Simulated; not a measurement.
Lattice constant a of diamond and zinc-blende semiconductors: PBEsol against PBE

unnamed code (plane waves, PAW); cells keep the symmetry of their structure type. The program is a plane-wave DFT code; potentials: the later of its two PAW sets. Static lattice, each level relaxed to under 0.1 GPa.

Here x stands for PBE a and y for PBEsol less PBE.

```csv
solid,PBE a (Å),PBEsol less PBE (Å)
C,3.572,?
AlN,4.403,-0.026
GaN,4.548,-0.050
BAs,4.809,-0.041
MgTe,6.509,-0.070
Sn,6.656,-0.115
```

The 5 complete rows are fitted with a straight line, y against x. With u = x - 5.4, the rows have u = -0.9970, -0.8520, -0.5910, 1.1090, 1.2560. Means: u -0.015000, y -0.0604. About the means, the sum of products is -0.13385 and the sum of squares of u is 4.8755; the slope is their ratio. Least squares gives y = -0.0608 - 0.02745·u. Residuals (row less fit): 0.0074, -0.0126, 0.0036, 0.0212, -0.0197; standard error 0.0189 (degrees of freedom: 3). The slope is -0.0274 with a standard error of 0.0085.

Task: What does the fit predict for y at x = 3.572, and how far is the calculated value from it?

Result: u = -1.8280, so y = -0.0608 - 0.02745 × (-1.8280) = -0.0106 Å. The calculation gives -0.018 Å, 0.0074 Å below the prediction (7.6 % of the range of y in the table). The row lies outside the fitted rows, so this is an extrapolation. From the scatter of the fitted rows alone, a prediction at this place has a standard error of 0.0258 Å, so the miss is 0.3 times that.

AlN is here a metastable form; wurtzite is the usual one. GaN is here a metastable form; wurtzite is the usual one. MgTe stands in this structure, whereas wurtzite is the usual form. Sn is here grey tin, stable below 13 °C. The rows are a random draw from the solids of this series computed here; series whose standard error about the line passes 12 to 30 % of the range of y, or with no trend, aren't shown in this form.
